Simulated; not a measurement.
Band offsets of GaAs less GaP at a (001) junction, both in the zinc blende type on the lattice of GaAs strained by -3 %, plain interfaces, from a 6/6 superlattice relaxed at PBE. Every level ran on that geometry; hybrids on coarser meshes.

Values marked by level come from PBE (plane waves to 420 eV, PAW); r2SCAN (plane waves to 500 eV, PAW); HSE06 (plane waves to 420 eV, PAW); HSE06 with spin-orbit coupling (plane waves to 420 eV, PAW). Geometries and values that name no level are of the first. Values not marked SOC have no spin–orbit coupling; PBE gaps are too small against experiment. Its k-point mesh 8×8×1, Fermi–Dirac width 0.01 eV. HSE06 ran on meshes of its own (5×5×4, 4×4×1, 4×4×3); its edges and gaps are taken over the mesh and over extra points off it, mostly where PBE has its edges.

| level | valence offset (eV) | conduction offset (eV) | alignment |
|---|---|---|---|
| PBE | +0.42 | -0.66 | type I |
| r2SCAN | +0.43 | -0.48 | type I |
| HSE06 edges, PBE line-up | ___ | ___ | ___ |
| HSE06 | ___ | ___ | – |
| HSE06+SOC | ___ | ___ | ___ |

Problem. Complete the blanks.

Solution. 
- HSE06 edges, PBE line-up, valence offset (eV): +0.45
- HSE06 edges, PBE line-up, conduction offset (eV): -0.54
- HSE06 edges, PBE line-up, alignment: type I
- HSE06, valence offset (eV): +0.50
- HSE06, conduction offset (eV): -0.49
- HSE06+SOC, valence offset (eV): +0.60
- HSE06+SOC, conduction offset (eV): -0.51
- HSE06+SOC, alignment: type I

Against the last row, PBE's valence offset differs by -0.18 eV and its conduction offset by -0.15 eV (PBE less that row).
